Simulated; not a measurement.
Molecules adsorbed on MgO(100)

Model: MgO(100), 3x3 primitive surface cells, 3 layers, lowest layer fixed; cell 8.9 x 8.9 Å; about 4 Å thick over the host's atoms, 18 atoms held. Method: PBE-D3(BJ) (plane waves to 420 eV, PAW). Energies are static, against the free molecule and the relaxed surface, one molecule a surface cell, each from one prepared geometry; negative means bound. Cells are small and meshes coarse, so shifts of a tenth of an eV are possible. Spin was allowed only where an open shell was expected (on metallic slabs mostly not); no spin-orbit coupling or Hubbard U.

```tsv
molecule	D3 part (eV)	adsorption energy (eV)
SiCl4	-0.68	-0.64
TMG	-0.88	-1.37
H2O	-0.21	-0.63
CO2	-0.25	-0.30
Si2H6	-0.55	?
```

Question: Fit the adsorption energy against its dispersion part for the complete rows, predict the missing entry, and say how much of the binding the dispersion term explains on this surface.

Answer: Means: D3 part -0.505, adsorption energy -0.735 eV; sum of products of deviations 0.3634, sum of squared deviations of the D3 part 0.3233; slope 1.12, intercept -0.17 eV, scatter 0.23 eV (root mean square). Prediction: 1.12 x (-0.55) + (-0.17) = -0.79 eV; computed: -0.57 eV, a miss of 0.22 eV. The line accounts for 67 % of the variance of the fitted rows.

Here TMG is trimethylgallium.
